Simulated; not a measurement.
**A computed series for RuSi: response to strain**

The reference is RuSi (space group P2_13, No. 198; a = 4.736 Å). Axes: x, y, z lie along the cube axes.

Strains are applied to the cell and any free atomic positions relax; under biaxial strain the out-of-plane vector relaxes too; under stress the whole cell relaxes.

The values are results of PBE (PAW, no spin-orbit coupling), not measurements.

Notes on the quantities. pressure: mean of the normal stresses, compression positive; energy relative to the base: free energy F.

| case | volume per atom | pressure | energy relative to the base |
|---|---|---|---|
| base | 13.28 Å³ | 0.0 kbar | 0 meV/atom |
| biaxial strain +0.90 %, plane normal [001], relaxed out of plane | 13.39 Å³ | -15.8 kbar | +1.8 meV/atom |
| isotropic strain +1.22 % | 13.77 Å³ | -67.6 kbar | +11 meV/atom |
| isotropic strain +1.27 % | 13.79 Å³ | -70.5 kbar | +12 meV/atom |
| uniaxial strain ε_xx = +0.50 % | 13.34 Å³ | -10.2 kbar | +0.3 meV/atom |
| tensor shear ε_xy = −2.78 % | 13.27 Å³ | 3.6 kbar | +17 meV/atom |
| uniaxial stress, 1 GPa tension along z | 13.30 Å³ | – | +0.2 meV/atom |

Stability under load was not tested beyond the relaxation.
